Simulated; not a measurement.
**AgCl: energy against strain**

AgCl (rock salt, Fm-3m, 22.087 Å³/atom at rest) under an equal strain ε in the (001) plane with the normal axis free, as in a coherent film. PBE in a plane-wave DFT program (PAW, default set), 420 eV, 10×10×10 Γ-centred mesh, Fermi-Dirac smearing 0.05 eV; ions are relaxed within the symmetry of each cell.

Here s stands for strain and y for E less E0.

| strain (%) | E less E0 (meV/atom) |
|---|---|
| -1.50 | 1.33 |
| -1.00 | 0.57 |
| -0.50 | 0.14 |
| 0.00 | 0.00 |
| 0.50 | 0.12 |
| 1.00 | 0.48 |
| 1.50 | 1.03 |
| 3.00 | ? |

Question: Fit y against s with a parabola, and predict the withheld value at s = 3.00.

Answer: Least squares gives y = 0.000 - 0.0786·s + 0.5248·s². Residuals (row less fit): 0.031, -0.033, -0.030, 0.000, 0.028, 0.034, -0.033; standard error 0.039 (degrees of freedom: 4). Twice the quadratic coefficient over the volume, 2 × 0.5248 meV × 10⁴ × 0.1602 / 22.087 Å³, is twice the biaxial elastic modulus of this plane = 76 ± 2 GPa. At the withheld row, y = 0.000 - 0.0786 × 3.0 + 0.5248 × 3.0² = 4.487 meV/atom. The calculation gives 3.66 meV/atom, 0.827 meV/atom below the prediction (22.6 % of the range of y in the table). The row lies outside the fitted rows, so this is an extrapolation. From the scatter of the fitted rows alone, a prediction at this place has a standard error of 0.149 meV/atom, so the miss is 5.6 times that.

One order more, fitted to all 13 runs of the series, follows each within 0.03, so the miss is the next term of a smooth law. Rows are the converged runs of the series near zero and its far end; series whose fitted rows scatter by over a few per cent of the range, as at a crossing or softening among them, aren't shown in this form. Most that stay on the fit to the last digits aren't either.
